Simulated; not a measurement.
Substrate model: Si(100) 2x1 dimer surface, one row of 4 dimers, 5 layers, bottom layer H-capped and fixed, every top atom capped by H; cell 7.7 x 15.3 Å; two neighbouring H replaced by OH; about 7 Å thick over its heavy atoms, 24 atoms held; the lower dihydride is canted and the layers over it are shifted sideways by a few tenths of an Å, alike in all states. Calculation: PBE-D3(BJ) (plane waves to 420 eV, PAW). k mesh 2 x 1 x 1. Some slab states, those with an expected open shell, are spin-polarised and the others are not. Slab thickness, cell and mesh are as stated and are not converged limits. No zero-point or entropy terms are included. Relaxed states are local minima reached from one prepared geometry each.

End state of this step: AlCl3, bound to one O-H group, takes the H of a neighbouring group, which it binds too. Atoms near the product:

```
atom     x (Å)   y (Å)   z (Å)
------  ------  ------  ------
H(60)    1.133  12.089   8.997
H(61)   -3.064  12.070   8.994
H(63)   -2.924   9.149   9.700
H(65)   -0.921  11.638  11.088
Al(a0)  -0.874   8.015   9.877
Cl(a1)  -0.933  12.929  10.898
Cl(a2)  -1.146   9.379  11.525
Cl(a3)  -1.054   5.956  10.313
```

**Question.** What energy does it take to move HCl into the gas, one a cell, with the surface relaxed behind it, and what are its closest contacts before it leaves?

**Answer.** 0.27 eV. Its closest contact to the surface is H(65) to Cl(a2) at 2.31 Å; this is a Cl–H···Cl hydrogen bond to a chlorine on Al. No covalent bond holds the HCl, so it is physisorbed.

Here AlCl3 is the monomer.
